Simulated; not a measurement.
Start of a relaxation of (Al,Ta)N alloy cell Al7TaN8 (rock salt start), prepared with a machine-learned potential:

```yaml
crystal:
  lattice:
    - [0.00001, 4.15630, 4.15630]
    - [4.15632, 0.00000, 4.15630]
    - [4.15632, 4.15630, 0.00000]
  atoms:
    - { symbol: Al, position: [0.00060, 0.99960, 0.99912] }
    - { symbol: Al, position: [0.00034, 0.00046, 0.50031] }
    - { symbol: Al, position: [0.99973, 0.50166, 0.00093] }
    - { symbol: Al, position: [0.00058, 0.49904, 0.49964] }
    - { symbol: Al, position: [0.50064, 0.99902, 0.99959] }
    - { symbol: Ta, position: [0.49989, 0.00070, 0.50038] }
    - { symbol: Al, position: [0.50054, 0.50042, 0.00035] }
    - { symbol: Al, position: [0.50066, 0.49956, 0.49903] }
    - { symbol: N, position: [0.24110, 0.25880, 0.24058] }
    - { symbol: N, position: [0.24004, 0.25925, 0.75966] }
    - { symbol: N, position: [0.24854, 0.75036, 0.25074] }
    - { symbol: N, position: [0.24113, 0.74052, 0.75885] }
    - { symbol: N, position: [0.75960, 0.25891, 0.24040] }
    - { symbol: N, position: [0.74854, 0.25053, 0.75055] }
    - { symbol: N, position: [0.75867, 0.74071, 0.24092] }
    - { symbol: N, position: [0.75942, 0.74046, 0.75894] }
```

Method: PBE (plane waves to 420 eV, PAW). Spin–orbit coupling is left out; the runs are not spin-polarised. Its k-point mesh 5×5×5, Fermi–Dirac width 0.05 eV.

Held fixed: nothing of the cell; free forces relaxed under 0.03 eV/Å.

### Question
What does it relax into, and how much energy is released?

### Answer
The energy falls by 0.020 eV, and the end has space group Fm-3m.

```yaml
crystal:
  lattice:
    - [0.00005, 4.14011, 4.14010]
    - [4.14011, 0.00001, 4.14015]
    - [4.14007, 4.14011, 0.00005]
  atoms:
    - { symbol: Al, position: [0.00011, 0.00004, 0.99998] }
    - { symbol: Al, position: [0.00007, 0.99999, 0.49995] }
    - { symbol: Al, position: [0.00003, 0.50009, 0.00004] }
    - { symbol: Al, position: [0.00011, 0.49999, 0.50000] }
    - { symbol: Al, position: [0.50008, 0.00002, 0.99993] }
    - { symbol: Ta, position: [0.50001, 0.99996, 0.49998] }
    - { symbol: Al, position: [0.50017, 0.49997, 0.99997] }
    - { symbol: Al, position: [0.50009, 0.49996, 0.49998] }
    - { symbol: N, position: [0.24037, 0.25954, 0.24048] }
    - { symbol: N, position: [0.24041, 0.25950, 0.75956] }
    - { symbol: N, position: [0.24988, 0.75002, 0.25007] }
    - { symbol: N, position: [0.24036, 0.74046, 0.75957] }
    - { symbol: N, position: [0.75948, 0.25955, 0.24045] }
    - { symbol: N, position: [0.74987, 0.25005, 0.75004] }
    - { symbol: N, position: [0.75952, 0.74042, 0.24042] }
    - { symbol: N, position: [0.75947, 0.74044, 0.75959] }
```
